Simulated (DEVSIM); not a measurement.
Structure: Mo/Ta2O5/n-Ge capacitor, at 400 K.

| layer (left to right) | material | thickness (nm) | Nd (cm⁻³) |
|---|---|---|---|
| 1 | Ta2O5 | 7.40 | - |
| 2 | Ge | 2900 | 4.2e16 |

Metal gate on the left, work function 4.6 eV. Fixed charge at the semiconductor interface -1.4e10 cm⁻² (in units of +e); interface traps 1e10 cm⁻² eV⁻¹, uniform in energy, neutral level at 0.3 of the gap above the valence band.

This is a model device: material constants are rounded textbook-type values typed into the input, and sizes, dopings and lifetimes were drawn at random. Values at 300 K; Nc and Nv go as T^1.5, mobilities as T to minus their exponent, the gap by Varshni's rule with the affinity fixed.

```tsv
parameter	Ta2O5	Ge
gap (eV)	4.4	0.664
affinity (eV)	3.3	4
permittivity	24	16
Nc (cm⁻³)	-	1.04e19
Nv (cm⁻³)	-	6e18
Varshni α (eV/K)	-	0.000477
Varshni β (K)	-	235
```

Model (solved in DEVSIM): 1D Poisson equation in equilibrium, Boltzmann statistics, complete ionisation; no quantum confinement or tunnelling. Metal contacts follow the ideal Schottky-Mott rule: no Fermi-level pinning, no interface dipoles.

**Question.** Tabulate band edges, carrier densities and field at 0.2 V on the gate.

**Answer.** Energies count from the Fermi level of the right contact; mesh points crowd at the junctions.

| x (μm) | Ec (eV) | Ev (eV) | n (cm⁻³) | p (cm⁻³) | field (V/cm) |
|---|---|---|---|---|---|
| 0.000 | 1.100 | -3.300 | < 1e2 | < 1e2 | -24000 |
| 0.001199 | 1.097 | -3.303 | < 1e2 | < 1e2 | -24000 |
| 0.003123 | 1.093 | -3.308 | < 1e2 | < 1e2 | -24000 |
| 0.005538 | 1.087 | -3.313 | < 1e2 | < 1e2 | -24000 |
| 0.007324 | 1.082 | -3.318 | < 1e2 | < 1e2 | -24000 |
| 0.008604 | 0.378 | -0.246 | 2.8e14 | 7.3e15 | -37000 |
| 0.01139 | 0.368 | -0.257 | 3.7e14 | 5.4e15 | -36000 |
| 0.02048 | 0.337 | -0.287 | 9.0e14 | 2.3e15 | -31000 |
| 0.03727 | 0.292 | -0.332 | 3.3e15 | 6.1e14 | -23000 |
| 0.07162 | 0.237 | -0.388 | 1.7e16 | 1.2e14 | -10000 |
| 0.1487 | 0.207 | -0.417 | 4.0e16 | 5.1e13 | -770 |
| 0.3999 | 0.205 | -0.419 | 4.2e16 | 4.8e13 | ≈ 0 |
| 0.8643 | 0.205 | -0.419 | 4.2e16 | 4.8e13 | ≈ 0 |
| 1.764 | 0.205 | -0.419 | 4.2e16 | 4.8e13 | ≈ 0 |
| 2.494 | 0.205 | -0.419 | 4.2e16 | 4.8e13 | ≈ 0 |
| 2.718 | 0.205 | -0.419 | 4.2e16 | 4.8e13 | ≈ 0 |
| 2.818 | 0.205 | -0.419 | 4.2e16 | 4.8e13 | ≈ 0 |
| 2.867 | 0.205 | -0.419 | 4.2e16 | 4.8e13 | ≈ 0 |
| 2.894 | 0.205 | -0.419 | 4.2e16 | 4.8e13 | ≈ 0 |
| 2.902 | 0.205 | -0.419 | 4.2e16 | 4.8e13 | ≈ 0 |
| 2.905 | 0.205 | -0.419 | 4.2e16 | 4.8e13 | ≈ 0 |
| 2.907 | 0.205 | -0.419 | 4.2e16 | 4.8e13 | ≈ 0 |
